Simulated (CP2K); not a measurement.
A short convergence ladder for AgCl (I4mm, 2 atoms in the cell)

```
AgCl
1.0
    3.90482     0.00000     0.00000
    1.95241     3.38167     0.00000
    1.95241     1.12722     3.18827
Ag Cl
1 1
Direct
  0.00905   0.00905   0.99095
  0.50000   0.50000   0.50000
```

Base method: PBE, GPW, DZVP-MOLOPT-SR-GTH basis, GTH-PBE potentials (GTH_POTENTIALS) in CP2K 2026.2.

Base settings: CUTOFF = 500 Ry; REL_CUTOFF = 60 Ry; SMEAR/METHOD = FERMI_DIRAC; ELECTRONIC_TEMPERATURE = 232.09 K; KPOINTS/SCHEME = MONKHORST-PACK 4 4 4; GAMMA_CENTERED = T; XC_FUNCTIONAL = PBE; Ag/BASIS_SET = DZVP-MOLOPT-SR-GTH; Ag/POTENTIAL = GTH-PBE-q11; Cl/BASIS_SET = DZVP-MOLOPT-SR-GTH.

**The width of Fermi-Dirac smearing**

The mesh stays at the base's, so the ladder's end is converged at best in this setting alone.

Only quantities that move along the ladder and can be compared are tabulated.

| ELECTRONIC_TEMPERATURE | free energy less the last step's (meV/atom) | pressure (GPa) |
|---|---|---|
| 11604.5 K | -325.77 | 5.88 |
| 5802.26 K | -32.37 | 3.40 |
| 2320.9 K | -2.38 | 3.22 |
| 1160.45 K | 0.00 | 3.22 |

Widest ELECTRONIC_TEMPERATURE that holds the pressure within 0.1 GPa of the last step, with all finer ones: 2320.9 K; the step before is off by 0.18 GPa.

Widest ELECTRONIC_TEMPERATURE that holds the free energy within 5 meV/atom of the last step, with all finer ones: 2320.9 K; the step before is off by 32 meV/atom.

On the base run: the starting cell has typed, rounded lattice constants, without a prior relaxation at this level. Its lattice was rescaled by up to half a per cent. One atom was moved a little off its site on purpose. Values carry the incompleteness of an atom-centred basis. In the base run, with a pressure of about 3 GPa the cell is away from its equilibrium volume at this level.
